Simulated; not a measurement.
# BaScO₂F (P4/mmm, No. 123, 5 atoms in the cell; start mp-1227813): properties by level of theory

```tsv
level (code)	lattice parameter a (Å)	c axis length (Å)	bulk modulus (GPa)	cohesive energy (eV/atom)	band gap (eV)
LDA	[?]	4.078	[?]	7.04	3.13
PBEsol	4.141	4.128	128	6.44	3.13
r²SCAN	[?]	4.161	128	6.24	[?]
```

Some entries are withheld; supply them.


- LDA, lattice parameter a (Å): 4.098
- LDA, bulk modulus (GPa): 141
- r²SCAN, lattice parameter a (Å): 4.164
- r²SCAN, band gap (eV): 3.62

Computed values are for a static lattice. Levels without +SOC have no spin–orbit coupling; where heavier elements are present it shifts gaps, mostly down, and can invert bands.  Each level is taken at its own relaxed cell. Cutoffs differ between the levels. The program's density-functional and Hartree–Fock values are scalar-relativistic unless marked +SOC, with PAW data made under PBE.

Caveats: the bulk modulus is −V dP/dV from two relaxed cells at ±2 % in volume (LDA, PBEsol, r²SCAN); the relaxation could not lower the start's symmetry, so the cell can be a saddle point above a distorted one (LDA, PBEsol, r²SCAN). The program's density-functional and Hartree–Fock values are scalar-relativistic unless marked +SOC, with PAW data made under PBE.

Free atoms are spin-polarised, in the lowest state found; at levels without +SOC their spin–orbit coupling is left out.

Computed values are for the static lattice.

A start named mp-… is a Materials Project structure, which need not be a measured phase.
